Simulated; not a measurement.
Start of a relaxation of In-slab on MoSe2 (a run towards one local minimum of the spacing) (MoSe2 trigonal-prismatic (1H); facing atoms over hollows or bridges; layers strained to one cell):

```yaml
crystal:
  lattice:
    - [3.28228, 0.00000, 0.00000]
    - [-1.64114, 2.84254, 0.00000]
    - [0.00000, 0.00000, 32.38100]
  atoms:
    - { symbol: Se, position: [0.66667, 0.33333, 0.27794] }
    - { symbol: Mo, position: [0.33333, 0.66667, 0.32951] }
    - { symbol: Se, position: [0.66667, 0.33333, 0.38109] }
    - { symbol: In, position: [0.33333, 0.66667, 0.47065] }
    - { symbol: In, position: [0.00000, 0.00000, 0.55445] }
    - { symbol: In, position: [0.66667, 0.33333, 0.63825] }
    - { symbol: In, position: [0.33333, 0.66667, 0.72205] }
```

Level of theory: PBE+D3(BJ) (plane waves to 420 eV, PAW). No spin–orbit coupling; the runs are not spin-polarised. Its k-point mesh 15×15×1, Fermi–Dirac width 0.05 eV. A dipole correction is on.

Held fixed: the whole cell; x and y of atoms 6, 7 are held; free forces relaxed under 0.012 eV/Å.

What does it relax into, and how much energy is released?

The energy falls by 0.013 eV, and the end has space group P3m1, which the start had and the run cannot lower; the largest move of an atom within the cell is 0.088 Å (In5).

```yaml
crystal:
  lattice:
    - [3.28228, 0.00000, 0.00000]
    - [-1.64114, 2.84254, 0.00000]
    - [0.00000, 0.00000, 32.38100]
  atoms:
    - { symbol: Se, position: [0.66667, 0.33333, 0.27584] }
    - { symbol: Mo, position: [0.33333, 0.66667, 0.32753] }
    - { symbol: Se, position: [0.66667, 0.33333, 0.37948] }
    - { symbol: In, position: [0.33333, 0.66667, 0.47287] }
    - { symbol: In, position: [0.00000, 0.00000, 0.55718] }
    - { symbol: In, position: [0.66667, 0.33333, 0.63856] }
    - { symbol: In, position: [0.33333, 0.66667, 0.72247] }
```
